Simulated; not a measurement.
Consider CsPbCl₃ in the cubic perovskite structure (space group Pm-3m, No. 221; a = 5.736 Å). Axes: x, y, z lie along the cube axes.

All numbers come from DFT with PBE, PAW potentials and a 420 eV plane-wave cutoff, no spin-orbit coupling.

Strains are applied to the cell and any free atomic positions relax; under biaxial strain the out-of-plane vector relaxes too.

One change was made to it. Results:

The energy grows by 2.2 meV/atom; the pressure (mean of the normal stresses, compression positive) goes from zero to 0.31 GPa.

**Question.** Which of these changes matches the shifts?
A) biaxial strain −2.50 %, plane normal [111], relaxed out of plane
B) biaxial strain −1.00 %, plane normal [111], relaxed out of plane
C) biaxial strain −2.00 %, plane normal [111], relaxed out of plane
D) biaxial strain −0.50 %, plane normal [111], relaxed out of plane

**Answer.** C, biaxial strain −2.00 %, plane normal [111], relaxed out of plane. For comparison, the energy relative to the base in the other runs: biaxial strain −0.50 %, plane normal [111], relaxed out of plane gives +0.1 meV/atom; biaxial strain −2.50 %, plane normal [111], relaxed out of plane gives +3.5 meV/atom; biaxial strain −1.00 %, plane normal [111], relaxed out of plane gives +0.6 meV/atom.

Stability against distortions was not tested. Many cubic perovskites are stable only at high temperature; tilts and polar distortions were not tested. This is not the structure that CsPbCl3 has at room temperature and ambient pressure.
